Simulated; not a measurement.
Start from CsPbBr₃ in the cubic perovskite structure (space group Pm-3m, No. 221; a = 5.8721 Å). Axes: x, y, z lie along the cube axes.

The change: the cell is stretched by 4.18 % along x with no lateral relaxation, atoms relaxed at fixed cell.

Levels (PAW): PBEsol (420 eV, no spin-orbit coupling); r2SCAN (500 eV, no spin-orbit coupling); HSE06 (420 eV, no spin-orbit coupling).

At the geometry relaxed with PBEsol, these levels gave the following band gaps, in shuffled order: (a) 1.41 eV, (b) 2.11 eV, (c) 1.87 eV.

Question: Match each gap to its level.

Answer: (a) PBEsol; (b) HSE06; (c) r2SCAN.

Single points use the geometry relaxed with PBEsol. HSE06 was sampled on its mesh, a few special points and the semilocal edge points, so its gap is an upper bound. With Pb present, leaving out spin-orbit coupling can change the band edges. The cells carry an imposed strain or load. Whether these cells are dynamically stable was not tested. Many cubic perovskites are stable only at high temperature; tilts and polar distortions were not tested. This is not the structure that CsPbBr3 has at room temperature and ambient pressure.
